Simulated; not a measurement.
# C, point defects

The parent structure is an 8-atom supercell of C in the diamond structure (space group Fd-3m, No. 227) at its relaxed geometry.

```
CELL_PARAMETERS angstrom
     -3.57162     0.00000     0.00000
      0.00000     0.00000     3.57162
      0.00000     3.57162     0.00000
ATOMIC_POSITIONS crystal
  C  0.50000 0.50000 0.50000
  C  0.00000 0.50000 0.00000
  C  0.00000 0.00000 0.50000
  C  0.50000 0.00000 0.00000
  C  0.25000 0.75000 0.75000
  C  0.75000 0.75000 0.25000
  C  0.75000 0.25000 0.75000
  C  0.25000 0.25000 0.25000
```

One neutral defect a cell, atoms relaxed at fixed cell.

The values are results of an electronic-structure code, PBE, PAW, cutoff 420 eV, no SOC, earlier PAW set, not measurements.

| change | pressure | largest displacement of a host atom from its site in the perfect cell |
|---|---|---|
| perfect supercell | 0.0 GPa | – |
| Pb on a C site | 224.0 GPa | 0.26 Å |
| Li interstitial (started 1.46 Å from the nearest host atom) | 61.0 GPa | 0.07 Å |
| C interstitial (started 1.46 Å from the nearest host atom) | (withheld) | (withheld) |
| C vacancy | -0.2 GPa | 0.10 Å |
| Mo on a C site | 155.9 GPa | 0.23 Å |

### Question
What belongs in the blanks?

### Answer

- C interstitial (started 1.46 Å from the nearest host atom), pressure: 110.7 GPa
- C interstitial (started 1.46 Å from the nearest host atom), largest displacement of a host atom from its site in the perfect cell: 0.64 Å

The magnetic state is the one reached from the starting moments; the real material's order can differ, and small cells can't hold many antiferromagnetic ones. In so small a cell the defect repeats every few ångströms: this is an ordered compound, not a dilute defect. A case with no gap was solved on a k-mesh chosen for an insulator, which is coarse for it. Starting moments died away, wholly or in part, for Pb on a C site, Li interstitial (started 1.46 Å from the nearest host atom), C interstitial (started 1.46 Å from the nearest host atom) and C vacancy and more; another magnetic solution may exist.
